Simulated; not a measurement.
Consider ZnS in the zinc blende structure (space group F-43m, No. 216; a = 5.357 Å).

One thing is altered: a hydrostatic pressure of 9 GPa.

Levels (PAW): PBEsol (420 eV, no spin-orbit coupling); r2SCAN (500 eV, spin-orbit coupling left out); HSE06 (420 eV, no spin-orbit coupling).

One geometry, relaxed with PBEsol, under each level:

Notes on the quantities. hole mass: degenerate bands, along [100].

```csv
level,band gap,lowest conduction level above the VBM at special points,electron mass,hole mass,pressure
PBEsol,2.49 eV,Γ 2.49 eV; X 2.94 eV; L 3.39 eV; U 3.81 eV,0.19 mₑ (at Γ),"0.20, 0.59, 0.59 mₑ (at Γ)",8.99 GPa
r2SCAN,3.23 eV,Γ 3.23 eV; X 3.43 eV; L 4.02 eV; U 4.33 eV,0.21 mₑ (at Γ),"0.24, 0.59, 0.59 mₑ (at Γ)",11.10 GPa
HSE06,?,?,–,–,–
```

Question: Give the withheld HSE06 results.

Answer: 
- HSE06, band gap: 3.91 eV
- HSE06, lowest conduction level above the VBM at special points: Γ 3.91 eV; X 4.09 eV; L 4.80 eV

Single points use the geometry relaxed with PBEsol. Their cutoffs differ, which shifts pressures a little. Load acts through the strain it causes; cell and atoms are relaxed under it. Masses are band curvatures over ±0.01 Å⁻¹ around the edge. No phonon test of stability was made. Tetrahedral semiconductors of this kind turn to denser phases somewhere between about 1 and 50 GPa; those were not computed, so compressed cells here can lie past the real transition.
